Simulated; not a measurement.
Base system: ZrSe$_{2}$ in the CdI2 type structure (space group P-3m1, No. 164; a = 3.735 Å, c = 6.032 Å).

Method: PBE-D3(BJ)/PAW, scalar-relativistic without spin-orbit coupling.

One change was made to it. Results:

The lattice parameter a shrinks by 0.882 bohr (7.058 bohr → 6.177 bohr); the band gap changes from under 0.05 eV to zero; the c/a ratio grows by 0.261 (1.615 → 1.876).

### Question
Which change produced these results?
A) Se → Pt
B) Se → O
C) Se → As
D) Se → Ge

### Answer
C, Se → As. For comparison, the band gap in the other runs: Se → Ge gives zero; Se → O gives 3.97 eV; Se → Pt gives zero.

Spin-orbit coupling is missing from the scalar runs, and it is large for Pt. A substituted structure can be a hypothetical phase: it was relaxed in the symmetry of its start and not tested for stability. Run without spin polarisation: ZrAs2, ZrGe2 and ZrPt2. Whether a small gap is open or closed can change with the level of theory.
